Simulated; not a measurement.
# Pressure series in Ce

The reference is Ce in the fcc (Cu type) structure (space group Fm-3m, No. 225).

```yaml
crystal:
  lattice:
    - [0.00000, 2.36582, 2.36582]
    - [2.36582, 0.00000, 2.36582]
    - [2.36582, 2.36582, 0.00000]
  atoms:
    - { symbol: Ce, position: [0.00000, 0.00000, 0.00000] }
```

Cell and atoms are relaxed at each pressure.

All numbers come from an electronic-structure code, PBE, PAW, cutoff 420 eV, no spin-orbit coupling, earlier PAW set.

| pressure (GPa) | volume per atom (Å³/atom) |
|---|---|
| -2 | 28.076 |
| -1 | 27.216 |
| 0 | 26.484 |
| 0.3 | 26.282 |
| 0.7 | 26.026 |
| 1.5 | ? |
| 3 | 24.774 |
| 5 | 23.898 |
| 10 | 22.216 |

Q: Fit the third-order Birch–Murnaghan form P(V) = (3B₀/2)[(V₀/V)^(7/3) − (V₀/V)^(5/3)]·[1 + (3/4)(B₀′ − 4)((V₀/V)^(2/3) − 1)] (squares taken in P) to the rows shown and predict the withheld row.

A: Least squares on the printed values gives V₀ = 26.484 Å³/atom, B₀ = 38.9 GPa, B₀′ = 4.3; this predicts 25.556 Å³/atom, and the run gives 25.551 Å³/atom, 0.005 lower.

Open 4f shells without U are poorly described, and the f state was not checked. Load acts through the strain it causes; cell and atoms are relaxed under it. Stability against distortions was not tested. Competing high-pressure phases were not computed. Starting moments died away, wholly or in part, for the base; another magnetic solution may exist. All final runs are without spin polarisation.
